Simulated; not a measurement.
Here is the system:

Host crystal: beta Ga2O3, with a band gap (PBE, scalar-relativistic without spin-orbit coupling).

End structure of NH3 on the 1x1 (100) surface of beta Ga2O3 (cut with top plane Ga + 2 O), one in a 2x1 cell, started at the site 'top O':

```xyz
44
Lattice="6.1668 0.0000 0.0000 0.0000 5.8773 0.0000 0.0000 0.0000 29.5000" Properties=species:S:1:pos:R:3 pbc="T T T"
O      1.5417     4.2007     9.6584
O      4.6251     4.2007     9.6584
O      1.5417     1.6669     9.6759
O      4.6251     1.6669     9.6759
Ga     0.0000     2.9364     9.9449
Ga     3.0834     2.9364     9.9449
Ga     1.5417    -0.0091    10.5482
Ga     4.6251    -0.0091    10.5482
O      0.0000     5.8561    11.6180
O      3.0834     5.8561    11.6180
O      0.0000     2.9586    11.8676
O      3.0834     2.9586    11.8676
Ga     1.5417     2.9242    12.8953
Ga     4.6251     2.9242    12.8953
Ga     0.0000     0.0596    13.6007
Ga     3.0834     0.0596    13.6007
O      1.5417     1.2818    13.7452
O      4.6251     1.2818    13.7452
O      1.5417     4.5595    13.8238
O      4.6251     4.5595    13.8238
O      0.0091     5.7332    15.6533
O      3.0737     5.7332    15.6536
O      0.0090     3.1248    15.7125
O      3.0733     3.1242    15.7120
Ga     1.5414     4.3531    15.8602
Ga     4.6244     4.3415    15.8497
Ga     0.0244     1.4907    16.5748
Ga     3.0580     1.4907    16.5756
O      1.5409     1.4605    17.6511
O      4.6248     1.4590    17.5582
O      1.5409     4.4341    17.8288
O      4.6227     4.4390    17.7914
Ga    -0.0157     4.4236    18.8621
Ga     3.0956     4.4259    18.8655
Ga     1.5482     1.4897    19.6241
Ga     4.6240     1.4801    19.4469
O     -0.0412     2.7713    19.7671
O      3.1236     2.7725    19.7664
O     -0.0449     0.1872    19.7867
O      3.1225     0.1916    19.7844
N      1.4921     1.4349    21.7618
H      2.3994     1.1598    22.1339
H      1.1962     2.3372    22.1294
H      0.7918     0.7201    21.9645
```

Set-up: 44 atoms, 10.2 Å thick at the start under the adsorbate (thin: gaps and levels are the slab's own); mesh 3x4x1; 0.01 eV smearing; dipole correction on; 20 atoms held, the rest relaxed; no symmetry held; no spin, no spin-orbit, no U. At the end it is bonded to Ga. In D3-corrected PBE it is, or lies within 0.03 eV of, the lowest of the starts that converged.

A negative adsorption energy means that the adsorbate is more stable on the surface than in its reference.

Problem. Give the change of the step from the bottom to the top vacuum level, against the clean slab at the level PBE with D3(BJ) dispersion.

Solution. -2.52 eV

Problem. What is the computed adsorption energy against NH3(g) (PBE with D3(BJ) dispersion)?

Solution. -0.85 eV
